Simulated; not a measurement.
```xyz
24
Lattice="3.9412 0.0000 0.0000 0.0000 3.9412 0.0000 0.0000 0.0000 33.0236" Properties=species:S:1:pos:R:3 pbc="T T T"
Sc     0.0000     0.0000     0.0864
As     1.9706     1.9706     0.0073
Sc     1.9706     1.9706     2.7542
As     0.0000     0.0000     2.7720
Sc     0.0000     0.0000     5.5005
As     1.9706     1.9706     5.4874
Sc     1.9706     1.9706     8.2162
As     0.0000     0.0000     8.2293
Sc     0.0000     0.0000    10.9625
As     1.9706     1.9706    10.9447
Sc     1.9706     1.9706    13.6303
As     0.0000     0.0000    13.7094
Li     0.0000     0.0000    16.3891
Br     1.9706     1.9706    16.5354
Li     1.9706     1.9706    19.3275
Br     0.0000     0.0000    19.2652
Li     0.0000     0.0000    21.9836
Br     1.9706     1.9706    22.0107
Li     1.9706     1.9706    24.7567
Br     0.0000     0.0000    24.7296
Li     0.0000     0.0000    27.4128
Br     1.9706     1.9706    27.4752
Li     1.9706     1.9706    30.3512
Br     0.0000     0.0000    30.2049
```

Method: PBE (plane waves to 420 eV, PAW). Spin–orbit coupling is left out. Its k-point mesh 9×9×1, Fermi–Dirac width 0.05 eV.

### Question
This cell holds two materials in layers. Name them, and give its gap.

### Answer
A (001) superlattice of 6 layers of ScAs and 6 of LiBr (both in the rock salt type), in-plane lattice that of BaO; the cell holds Sc6As6Li6Br6.
The strain of bulk ScAs held on this lattice, in plane and along the normal is +1.64 %, then -0.57 %. The strain of bulk LiBr held on this lattice, in plane and along the normal is +1.16 %, then -0.93 %. The PBE gap of the superlattice by band count comes out as none or nearly none, so that it is metallic at this level.
